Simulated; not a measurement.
Data:

```
MgO
1.0
   -0.00486     2.10316     2.10316
    2.10316    -0.00486     2.10316
    2.10316     2.10316    -0.00486
Mg O
1 1
Cartesian
  0.00000   0.00000   0.00000
  2.10073   2.10073   2.10073
```

Method: PBEsol, rigid bands (plane waves, PAW, scalar-relativistic). Condition of this run: uniaxial stress along [111] of 1 GPa (compression positive) (the target of the relaxation). Cell: cell and atoms relaxed with PBEsol, then loaded as said.

### Question
What conductivity effective mass do dilute holes have at 300 K?

### Answer
2.2 mₑ.

### Question
What conductivity effective mass do dilute electrons have at 300 K?

### Answer
0.35 mₑ.

### Question
And the band gap?

### Answer
4.62 eV at this level; semilocal functionals usually fall short of the measured gap.

Rigid bands, one relaxation time for all states, no polarons. Spin-orbit coupling is left out.
